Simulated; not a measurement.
Cell and atoms of amorphous Si24O47Cl2:

```xyz
73
Lattice="10.4427 0.1595 -0.2508 0.1595 10.2677 0.2039 -0.2508 0.2039 10.3936" Properties=species:S:1:pos:R:3 pbc="T T T"
Si     3.6665     8.7754     3.1789
Si     7.3948     3.1876     4.8827
Si     1.8483     8.9054     8.2507
Si     8.5118     6.9329     1.0731
Si     2.7297     1.2259     6.5649
Si     3.0404     7.6576     0.5318
Si     6.3842     3.4679     9.9744
Si     3.2843     1.4495     3.4014
Si     0.9549     5.8273     1.8013
Si     9.6505     5.7926     6.3423
Si     9.9122     9.9780     4.8142
Si     8.5198     9.8632     2.0280
Si     5.4508     5.6874     8.1153
Si     9.3321    10.1471     7.9242
Si     5.4785     3.5270     2.4771
Si     7.9075     7.4965     8.3389
Si     9.0854     1.9645    10.1000
Si     0.9451     2.7727     1.7376
Si     1.4394     7.2566     4.6774
Si    10.3243     2.5467     4.1374
Si     5.4398     2.7930     7.2375
Si     2.6391     6.2156     7.1156
Si     5.4247     6.6136     2.0140
Si     1.0675     3.6121     6.7468
O      7.9725     3.1747    10.2073
O      2.7779     8.7452     9.5650
O      6.4992     6.8976     7.7523
O      6.5234     2.4648     6.0270
O      2.6198     9.9573     7.2460
O      9.1487     0.6793     0.9159
O      4.1484     1.8459     7.0931
O     10.1558     2.9553     2.5810
O      0.1952     6.0829     5.4711
O      2.9482     8.7482     1.7153
O      3.9888     6.3817     8.0329
O      8.9699     1.2522     8.6178
O      8.0677     7.0387     9.8654
O      2.8269     1.4191     4.9604
O      0.3519     9.4267     8.6191
O      6.8161     3.2421     3.3987
O      4.4910     6.8649     0.6778
O      5.9969     4.9998     9.5060
O      8.7417    10.0323     3.6373
O      9.0834     6.8333     7.4115
O      5.1192     5.1013     2.5574
O      9.0235     8.3961     1.5628
O      4.3101     2.6895     3.1887
O      1.7370     6.6556     0.6028
O      2.1418     4.6677     7.3546
O      5.2977     4.4205     7.0639
O      2.6788     6.4484     5.5272
O      7.0521     6.6307     1.7574
O      8.0976     9.1125     8.2808
O      0.2541     8.4293     5.0348
O      4.2080    10.3139     3.3396
O      1.5169     4.2909     1.6341
O      0.3586     2.2754     0.2833
O      5.9620     2.4724     8.7468
O      0.2882     0.8257     4.5493
O      9.2564    10.2929     6.2965
O      5.8047     3.0218     0.9635
O      2.0708     1.7414     2.3321
O      2.5593     8.5012     4.2911
O      8.8888     2.6703     4.9115
O      4.9496     7.7131     3.1359
O      1.3158     6.5020     3.2116
O      1.5162     2.1223     7.2492
O     10.0312     4.3481     7.0148
O      9.7515     5.9226     1.4023
O      1.6384     7.3939     7.6672
O      0.9159     3.4180     5.1170
Cl     6.5539    10.0848     1.5417
Cl     7.6696     5.3399     5.2589
```

These are PBE, scalar-relativistic without spin-orbit coupling (plane waves to 420 eV, PAW) values and carry that method's errors.

It comes from a melt-quench run on a machine-learned potential (CHGNet), relaxed afterwards by DFT. O atoms were pushed apart under 1.9 Å during the dynamics, to hinder bonds among them. The hot cell started wider than the set density and was brought back towards it in steps. It is the lowest in DFT energy of 2 quenches. It is a model cell: composition and starting density were chosen by hand, and all elements were melted together. No dispersion term was used. Its density started from a set value of 2.21 and ended at 2.23 g/cm³. Cooling (nominally 480 K/ps over its main leg) ran many orders faster than in experiment, which tends to leave more defects and strain. A cell of this size samples the disorder only roughly. Volume and shape were free in the relaxation.

Cut-offs for bonds: Si-Si 2.60 Å, Si-O 2.00 Å, Si-Cl 2.56 Å, O-O 1.58 Å, O-Cl 2.02 Å, Cl-Cl 2.45 Å. Two cations that share two anions don't count as bonded, nor two that share one unless they lie closer than Si-Si 2.38 Å.

Task: Give the coordination numbers, mean bond lengths and angles.

Result: 
| Item | Value |
|---|---|
| Mean coordination of Si by anions | 4.04 (23 with 4, 1 with 5) |
| Mean coordination of O | 2.00 (47 with 2) |
| Mean coordination of Cl | 1.50 (1 with 1, 1 with 2) |
| Mean Si-O bond | 1.637 Å (spread 0.035 Å, 94 counted) |
| Mean Si-Cl bond | 2.181 Å (spread 0.109 Å, 3 counted) |
| Bond angle at Si | mean 109.3°, spread 8.1° |
| Bond angle at O | mean 141.8°, spread 12.6° |

Task: Which atoms depart from the most common coordination of their element?

Result: Si19 has 5 (O66 1.65 Å, O54 1.71 Å, O51 1.71 Å, O63 1.72 Å, O33 1.89 Å). Cl has no most common coordination: Cl72 has 1 and Cl73 has 2 (Si2 2.20 Å, Si10 2.30 Å).

Task: List the pairs of like atoms that count as bonded by the rules above.

Result: There are none by these rules.

Task: What Bader charges do the atoms carry, from a run on the zone centre alone?

Result: Means (range): Si +3.27 e (+3.17 to +3.30), O -1.64 e (-1.65 to -1.59), Cl -0.75 e (-0.76 to -0.74).
```csv
atom,charge (e)
Si1,+3.27
Si2,+3.20
Si3,+3.29
Si4,+3.30
Si5,+3.29
Si6,+3.28
Si7,+3.28
Si8,+3.30
Si9,+3.28
Si10,+3.17
Si11,+3.28
Si12,+3.21
Si13,+3.28
Si14,+3.29
Si15,+3.30
Si16,+3.30
Si17,+3.28
Si18,+3.28
Si19,+3.29
Si20,+3.28
Si21,+3.28
Si22,+3.28
Si23,+3.28
Si24,+3.27
O25,-1.64
O26,-1.64
O27,-1.64
O28,-1.63
O29,-1.64
O30,-1.65
O31,-1.64
O32,-1.64
O33,-1.59
O34,-1.65
O35,-1.64
O36,-1.63
O37,-1.65
O38,-1.65
O39,-1.65
O40,-1.64
O41,-1.64
O42,-1.64
O43,-1.64
O44,-1.64
O45,-1.64
O46,-1.65
O47,-1.65
O48,-1.64
O49,-1.64
O50,-1.65
O51,-1.62
O52,-1.65
O53,-1.64
O54,-1.64
O55,-1.64
O56,-1.64
O57,-1.63
O58,-1.64
O59,-1.64
O60,-1.64
O61,-1.64
O62,-1.64
O63,-1.63
O64,-1.65
O65,-1.64
O66,-1.65
O67,-1.63
O68,-1.63
O69,-1.64
O70,-1.65
O71,-1.64
Cl72,-0.76
Cl73,-0.74
```
